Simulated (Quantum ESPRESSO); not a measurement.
We consider rutile FeF2, described by PBE in Quantum ESPRESSO (norm-conserving pseudopotentials).

Run with plane-wave cutoff 1224 eV, 6×6×8 k mesh (along the axes of the cell as run), Fermi–Dirac smearing 0.05 eV, magnetic order afm, spin-polarised with opposed moments.

Cell (relaxed at this level):

```cif
data_F4Fe2
_chemical_formula_sum 'Fe2 F4'
_space_group_name_H-M_alt 'P42/mnm'
_space_group_IT_number 136
_space_group_name_Hall '-P 4n 2n'
_cell_length_a 4.72984
_cell_length_b 4.72984
_cell_length_c 3.33976
_cell_angle_alpha 90.000
_cell_angle_beta 90.000
_cell_angle_gamma 90.000
loop_
_atom_site_label
_atom_site_type_symbol
_atom_site_symmetry_multiplicity
_atom_site_Wyckoff_symbol
_atom_site_fract_x
_atom_site_fract_y
_atom_site_fract_z
_atom_site_occupancy
Fe1 Fe 2 a 0.00000 0.00000 0.00000 1
F1 F 4 f 0.29920 0.29920 0.00000 1
```

Q: Give the computed band gap.

A: 
- band gap: 0.45 eV (on the SCF k mesh)

Measured, for comparison: band gap 3.4 eV (temperature not stated, no zero-point or thermal correction; as tabulated in Kim et al. (2020), doi:10.1038/s41597-020-00723-8). Computed (rounded) less measured: band gap -2.95 eV.

Note: SCF correction compared to forces is large; eigenvalues not converged; the magnetic order was assumed, not searched for or taken from measurement; the relaxation could not lower the start's symmetry, so the cell can be a saddle point above a distorted one.

Computed values are for the static lattice.

Cost on a shared machine: very roughly 50 core-minutes.
